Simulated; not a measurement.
## What Ti → Hf does to TiS2

The reference is TiS2 in the CdI2 type structure (space group P-3m1, No. 164; a = 3.410 Å, c = 5.741 Å; layered, stacked along the Cartesian z axis).

Now apply this change: full substitution Ti → Hf, then cell and atoms are relaxed.

All numbers come from r2SCAN+rVV10 (plane waves to 500 eV, PAW, no SOC). Γ-centred 10×10×6 mesh, Fermi–Dirac width 0.05 eV, for the changed cell.

```yaml
density: 6.00 g/cm³ (base 3.22 g/cm³)
lattice_parameter_a: 3.630 Å (base 3.410 Å)
c/a ratio: 1.619 (base 1.684)
space_group: P-3m1 (No. 164) (base P-3m1 (No. 164))
shortest_interatomic_distance: 2.542 Å (base 2.419 Å)
band_gap: "1.33 eV (an upper bound: an edge found on the path is not a true extremum; the changed cell) (base 0.13 eV)"
```

Final structure:

```
HfS2
1.0
    3.63026     0.00000     0.00000
   -1.81513     3.14390     0.00000
    0.00000     0.00000     5.87903
Hf S
1 2
Cartesian
  0.00000   0.00000   0.00000
  0.00000   2.09593   1.43793
  1.81513   1.04797   4.44110
```

With Hf present, leaving out spin-orbit coupling can change the band edges. Stability against distortions was not tested. The final runs are not spin-polarised. A zero or small gap of TiS2 can be the functional's error rather than a property of the material.

The program is an electronic-structure code.
